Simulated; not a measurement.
## BP: pressure series

The reference is BP in the zinc blende structure (space group F-43m, No. 216; a = 4.548 Å).

Cell and atoms are relaxed at each pressure.

Method: PBE, PAW, cutoff 420 eV, no spin-orbit coupling.

Candidates:
(a) pressure 60 GPa
(b) pressure 45 GPa
(c) pressure −2 GPa
(d) pressure 4.2 GPa
(e) pressure 1.8 GPa

Base values:

The band gap is 1.25 eV.

### Question
Order them by band gap, lowest first.

### Answer
(a) pressure 60 GPa (0.83 eV), (b) pressure 45 GPa (0.93 eV), (d) pressure 4.2 GPa (1.21 eV), (e) pressure 1.8 GPa (1.23 eV), (c) pressure −2 GPa (1.27 eV)

Load acts through the strain it causes; cell and atoms are relaxed under it. No symmetry-breaking start was tried, so stability is untested. Competing phases were not computed.
